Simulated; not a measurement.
Planar faults of Ca

In-plane lattice held at the perfect crystal's; energies per fault against the perfect crystal. Materials are held in the type named, stable or not. Where the excess height reads 0.00, forces at the start were already below the relaxation's threshold (0.01 eV/Å) and the layers stayed at the perfect crystal's spacing, so it doesn't show that the fault leaves the spacing unchanged.

The numbers are results of PBE (plane waves to 420 eV, PAW), not measurements. Scalar-relativistic, without spin–orbit coupling.

```csv
fault,layers in the cell,energy (mJ/m²),excess height (Å)
extrinsic fault in 3C,10,20,0.00
E fault in 2H,11,-20,-0.03
I1 fault in 2H,12,-5,0.00
I2 fault in 2H,14,-10,-0.02
intrinsic fault in 3C,8,15,0.00
twin boundary in 3C,12,___,0.00
```

Task: Complete the blanks.

Result: 
- twin boundary in 3C, energy (mJ/m²): 10
